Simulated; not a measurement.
A periodic model of molten Si20O32C6H16: The frame is taken from the liquid, at a set temperature of 2200 K (mean kinetic temperature of the stretch 2157 K), run with the CHGNet potential and a short-range wall. O atoms were pushed apart under 1.9 Å during the dynamics, to hinder bonds among them. The volume is set by the preparation, not predicted. It is a model cell: composition and starting density were chosen by hand, and all elements were melted together. Levels lie close to the Fermi energy in this frame, and no moments were tried. The stretch lasted under a few ps.

```xyz
74
Lattice="10.2340 0.0000 0.0000 0.0000 10.2340 0.0000 0.0000 0.0000 10.2340" Properties=species:S:1:pos:R:3 pbc="T T T"
Si     1.6578     2.6267     5.1749
Si     2.7080     5.2918     7.4608
Si     1.0525     4.0849     2.4075
Si     5.5965     7.0859     7.7745
Si     8.7585     5.0425     3.9867
Si     5.4424     9.3811     0.8658
Si     0.4414     3.9953     6.6681
Si     4.9477    10.1835     7.8547
Si     2.9725     9.8570     1.3973
Si     8.3118     8.2166     0.7989
Si     6.3853     1.7509     1.6806
Si     4.8447     5.8530     0.4494
Si     1.9079     4.5119     9.9333
Si     9.0477     2.8743     1.3138
Si     0.2763    10.0780     4.4813
Si     2.3636     7.8288     5.3099
Si     0.4680     0.4845     2.4202
Si     4.5791     0.9689     4.8436
Si     4.8786     8.5924     5.3032
Si     8.6970     8.2911     3.7334
O      8.3505     6.4076     7.0276
O      8.9019     3.7928     2.9243
O      8.0627     2.4149     5.0865
O      8.6838     6.6766     3.3631
O      4.9930     9.7863     3.8335
O      3.4531     9.0503     6.1507
O      1.4542     8.9418     4.8379
O      9.5814     3.3285     7.8109
O      1.8955     3.3760     3.5755
O      9.1224     9.0705     2.3489
O      4.8423     6.1859     9.1833
O      9.8584     4.6241     5.1634
O      8.9980     9.2648     5.0000
O      2.0558     0.7388     2.2028
O      6.5989     4.7092     5.7563
O      3.2023     1.9106     4.7234
O      4.1045     8.8216     1.7058
O      3.6267     0.3659     8.6628
O      6.7213     2.7914     7.7594
O      1.9999     5.8446     8.8378
O      9.8224     1.4704     1.7091
O      6.6597     7.8087     1.1931
O     10.1580     3.4598    10.2202
O      0.5680     1.4576     5.0056
O      1.5122     5.1051     1.2706
O      5.2543     8.6359     8.5571
O      5.2351    10.1752     6.1201
O      1.9825     8.4921     0.8195
O      7.6733     2.6136     0.5394
O      3.6725     7.4169     4.3959
O      5.8258     7.5283     6.1122
O      3.4990     3.9093     0.0726
C      8.1860     1.5682     5.7881
C      6.2085     1.7950     7.5414
C      6.9447     4.5918     4.6341
C      8.5430     7.8839     7.1346
C      0.9867     2.7435     9.8059
C      3.6530     0.6255    10.1199
H      2.6344     8.0736     0.1468
H      1.3114     5.4824     6.9098
H      3.9098     3.8272     9.3701
H      5.8773     0.6341     0.8206
H      9.5919     8.0978     6.7572
H      3.5956     6.0537     1.1118
H      5.7572     5.0794     1.4144
H      4.4587     1.3182    10.1681
H      5.3597     2.5931     0.9672
H      7.5447     8.5476     7.1746
H      1.1366     1.6395    10.1338
H      8.3377     7.7086     9.6152
H      7.5030     6.0510     6.8487
H      9.2948     3.5550     8.7046
H      1.7308     6.7257     5.7815
H      5.5834     1.9303     4.7510
```

Calculation: PBE, scalar-relativistic without spin-orbit coupling (plane waves to 420 eV, PAW). Sampling: the zone centre alone; Fermi-Dirac width 0.1 eV; no spin polarisation. One k-point is coarse where levels lie close to the Fermi energy, as here: forces can move by some tenths of an eV/Å on a denser mesh.

What static pressure (without the ions' kinetic part) does the frame have on this sampling and cutoff?

1.38 GPa

What forces act on the atoms?


```json
[
 {"atom": "Si1", "Fx": "2.86", "Fy": "0.36", "Fz": "-3.05"},
 {"atom": "Si2", "Fx": "1.86", "Fy": "-1.43", "Fz": "-0.99"},
 {"atom": "Si3", "Fx": "-1.00", "Fy": "-1.18", "Fz": "0.22"},
 {"atom": "Si4", "Fx": "0.06", "Fy": "0.02", "Fz": "0.96"},
 {"atom": "Si5", "Fx": "-0.15", "Fy": "-0.60", "Fz": "0.21"},
 {"atom": "Si6", "Fx": "0.18", "Fy": "-2.47", "Fz": "-1.50"},
 {"atom": "Si7", "Fx": "-1.25", "Fy": "0.74", "Fz": "0.64"},
 {"atom": "Si8", "Fx": "1.55", "Fy": "-1.74", "Fz": "0.12"},
 {"atom": "Si9", "Fx": "-3.14", "Fy": "-0.26", "Fz": "-5.01"},
 {"atom": "Si10", "Fx": "-2.10", "Fy": "0.53", "Fz": "0.92"},
 {"atom": "Si11", "Fx": "1.68", "Fy": "2.84", "Fz": "1.32"},
 {"atom": "Si12", "Fx": "0.05", "Fy": "-2.01", "Fz": "3.28"},
 {"atom": "Si13", "Fx": "1.12", "Fy": "-1.53", "Fz": "0.77"},
 {"atom": "Si14", "Fx": "1.49", "Fy": "1.98", "Fz": "1.34"},
 {"atom": "Si15", "Fx": "0.44", "Fy": "-0.06", "Fz": "2.48"},
 {"atom": "Si16", "Fx": "7.45", "Fy": "0.75", "Fz": "0.40"},
 {"atom": "Si17", "Fx": "1.22", "Fy": "-3.18", "Fz": "1.07"},
 {"atom": "Si18", "Fx": "0.03", "Fy": "-1.74", "Fz": "-1.46"},
 {"atom": "Si19", "Fx": "-3.60", "Fy": "-0.01", "Fz": "-2.90"},
 {"atom": "Si20", "Fx": "-2.58", "Fy": "-1.02", "Fz": "-0.72"},
 {"atom": "O21", "Fx": "4.16", "Fy": "3.88", "Fz": "0.37"},
 {"atom": "O22", "Fx": "-1.32", "Fy": "-0.48", "Fz": "-2.18"},
 {"atom": "O23", "Fx": "-0.44", "Fy": "2.39", "Fz": "-2.36"},
 {"atom": "O24", "Fx": "0.85", "Fy": "-1.35", "Fz": "0.94"},
 {"atom": "O25", "Fx": "-0.95", "Fy": "0.95", "Fz": "2.95"},
 {"atom": "O26", "Fx": "-2.30", "Fy": "-3.04", "Fz": "0.62"},
 {"atom": "O27", "Fx": "-5.50", "Fy": "4.78", "Fz": "-2.49"},
 {"atom": "O28", "Fx": "0.81", "Fy": "0.39", "Fz": "-4.05"},
 {"atom": "O29", "Fx": "-0.32", "Fy": "0.67", "Fz": "1.77"},
 {"atom": "O30", "Fx": "0.32", "Fy": "-0.33", "Fz": "-1.32"},
 {"atom": "O31", "Fx": "0.47", "Fy": "0.59", "Fz": "-1.92"},
 {"atom": "O32", "Fx": "0.42", "Fy": "0.10", "Fz": "1.40"},
 {"atom": "O33", "Fx": "2.74", "Fy": "1.40", "Fz": "-0.36"},
 {"atom": "O34", "Fx": "0.95", "Fy": "-1.06", "Fz": "-0.04"},
 {"atom": "O35", "Fx": "-0.51", "Fy": "-0.28", "Fz": "-0.31"},
 {"atom": "O36", "Fx": "0.35", "Fy": "-1.69", "Fz": "2.31"},
 {"atom": "O37", "Fx": "3.74", "Fy": "-1.20", "Fz": "1.90"},
 {"atom": "O38", "Fx": "-1.95", "Fy": "0.63", "Fz": "1.01"},
 {"atom": "O39", "Fx": "0.28", "Fy": "0.68", "Fz": "1.09"},
 {"atom": "O40", "Fx": "-1.09", "Fy": "-0.98", "Fz": "3.98"},
 {"atom": "O41", "Fx": "-2.73", "Fy": "2.29", "Fz": "-1.81"},
 {"atom": "O42", "Fx": "-0.13", "Fy": "1.93", "Fz": "-0.26"},
 {"atom": "O43", "Fx": "-4.20", "Fy": "-0.80", "Fz": "1.30"},
 {"atom": "O44", "Fx": "-1.15", "Fy": "-2.91", "Fz": "0.48"},
 {"atom": "O45", "Fx": "1.58", "Fy": "1.13", "Fz": "-2.29"},
 {"atom": "O46", "Fx": "0.41", "Fy": "0.18", "Fz": "-1.92"},
 {"atom": "O47", "Fx": "1.70", "Fy": "1.75", "Fz": "2.16"},
 {"atom": "O48", "Fx": "0.70", "Fy": "1.61", "Fz": "-0.82"},
 {"atom": "O49", "Fx": "-0.43", "Fy": "-0.61", "Fz": "0.96"},
 {"atom": "O50", "Fx": "0.63", "Fy": "0.47", "Fz": "0.71"},
 {"atom": "O51", "Fx": "-0.14", "Fy": "0.92", "Fz": "-0.84"},
 {"atom": "O52", "Fx": "1.39", "Fy": "1.46", "Fz": "-2.23"},
 {"atom": "C53", "Fx": "0.25", "Fy": "-3.04", "Fz": "2.55"},
 {"atom": "C54", "Fx": "-1.07", "Fy": "-0.78", "Fz": "-0.24"},
 {"atom": "C55", "Fx": "-0.07", "Fy": "0.88", "Fz": "0.31"},
 {"atom": "C56", "Fx": "-1.86", "Fy": "-2.89", "Fz": "0.20"},
 {"atom": "C57", "Fx": "2.69", "Fy": "1.64", "Fz": "0.12"},
 {"atom": "C58", "Fx": "0.90", "Fy": "-1.62", "Fz": "-0.71"},
 {"atom": "H59", "Fx": "-1.64", "Fy": "0.57", "Fz": "1.31"},
 {"atom": "H60", "Fx": "-1.91", "Fy": "-0.26", "Fz": "-1.32"},
 {"atom": "H61", "Fx": "-0.52", "Fy": "-0.40", "Fz": "1.52"},
 {"atom": "H62", "Fx": "0.54", "Fy": "-0.27", "Fz": "-0.61"},
 {"atom": "H63", "Fx": "-1.50", "Fy": "0.02", "Fz": "1.09"},
 {"atom": "H64", "Fx": "-0.55", "Fy": "1.03", "Fz": "0.69"},
 {"atom": "H65", "Fx": "0.03", "Fy": "0.43", "Fz": "-0.99"},
 {"atom": "H66", "Fx": "-0.14", "Fy": "1.25", "Fz": "0.86"},
 {"atom": "H67", "Fx": "-0.31", "Fy": "-0.03", "Fz": "0.11"},
 {"atom": "H68", "Fx": "2.81", "Fy": "-1.34", "Fz": "-0.31"},
 {"atom": "H69", "Fx": "-0.03", "Fy": "1.77", "Fz": "-0.94"},
 {"atom": "H70", "Fx": "0.58", "Fy": "-0.33", "Fz": "-1.54"},
 {"atom": "H71", "Fx": "-2.52", "Fy": "-0.12", "Fz": "-0.12"},
 {"atom": "H72", "Fx": "0.35", "Fy": "0.51", "Fz": "0.31"},
 {"atom": "H73", "Fx": "-1.65", "Fy": "-1.72", "Fz": "0.93"},
 {"atom": "H74", "Fx": "1.10", "Fy": "1.23", "Fz": "-0.12"}
]
```
(forces in eV/Å)
